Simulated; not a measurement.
# Mo (Pm-3m): band-structure transport figures

Data:

```yaml
crystal:
  lattice:
    - [2.57359, 0.00000, 0.00000]
    - [0.00000, 2.57359, 0.00000]
    - [0.00000, 0.00000, 2.57359]
  atoms:
    - { symbol: Mo, position: [0.00000, 0.00000, 0.00000] }
```

Method: PBEsol, rigid bands (plane waves, PAW, scalar-relativistic). Cell: cell and atoms relaxed with PBEsol.

| Quantity | Value |
|---|---|
| density of states at the Fermi level | 1.21 states/(eV·cell), both spins |
| bare Sommerfeld coefficient | 2.8 mJ/(mol of atoms·K²) |
| Drude plasma energy | 11.1 eV |
| root-mean-square Fermi velocity | 8.1e5 m/s |
| resistivity times τ | 4.0 ×10⁻²² Ω·m·s |
| resistivity times mean free path | 3.5 ×10⁻¹⁶ Ω·m² |

A metal at this level (no band gap); rigid bands, thermally averaged at 300 K, both spins. Spin-orbit coupling is left out. τ is one relaxation time for all states; the product of resistivity and mean free path takes one path for all states instead.

Mo (Pm-3m) is not the form stable at room temperature and pressure; it is a metastable, high-pressure, high- or low-temperature or hypothetical form.
